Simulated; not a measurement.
**CdS: carrier doping**

The reference is CdS in the wurtzite structure (space group P6_3mc, No. 186; a = 4.1962 Å, c = 6.8295 Å).

Carriers are added at fixed cell with a uniform background; the Fermi–Dirac width is that of 300 K.

Calculations: PBE (plane waves to 420 eV, PAW, no spin-orbit coupling).

Candidates:
(a) holes 1.5×10^21 cm⁻³
(b) electrons 2.0×10^21 cm⁻³
(c) holes 1.0×10^22 cm⁻³

Notes on the quantities. Fermi level from band edge: Fermi level relative to the doped band's edge (positive inside the band; to 0.05 eV).

Order them by Fermi level from band edge, lowest first.

(a) holes 1.5×10^21 cm⁻³ (+0.20 eV), (c) holes 1.0×10^22 cm⁻³ (+0.55 eV), (b) electrons 2.0×10^21 cm⁻³ (+1.65 eV)

Carriers are added with a uniform compensating background; total energy and stress of such cells depend on the potential's zero and are not compared; many-body gap narrowing is missing at this level. No symmetry-breaking start was tried, so stability is untested.

The program is a first-principles code.
